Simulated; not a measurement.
**Mg2Si, response to strain**

Take Mg2Si (space group Fm-3m, No. 225; a = 6.3644 Å) as the base. Axes: x, y, z lie along the cube axes.

Strains are applied to the cell and any free atomic positions relax; under biaxial strain the out-of-plane vector relaxes too.

The values are results of plane-wave PAW DFT at the PBE level (unnamed code 420 eV), no SOC, earlier PAW set, not measurements.

Computed cases, in order: biaxial strain −3.77 %, plane normal [111], relaxed out of plane; biaxial strain −0.74 %, plane normal [111], relaxed out of plane; biaxial strain −0.73 %, plane normal [111], relaxed out of plane; the unstrained base.

Task: Between which two neighbouring cases does the band gap open or close?

Result: Between biaxial strain −3.77 %, plane normal [111], relaxed out of plane (zero) and biaxial strain −0.74 %, plane normal [111], relaxed out of plane (0.18 eV). The whole series: biaxial strain −3.77 %, plane normal [111], relaxed out of plane: zero; biaxial strain −0.74 %, plane normal [111], relaxed out of plane: 0.18 eV; biaxial strain −0.73 %, plane normal [111], relaxed out of plane: 0.18 eV; the unstrained base: 0.22 eV.

The mesh was chosen for an insulator and is coarse for the gapless case. Whether these cells are dynamically stable was not tested. All final runs are without spin polarisation. A zero or small gap of Mg2Si can be the functional's error rather than a property of the material.
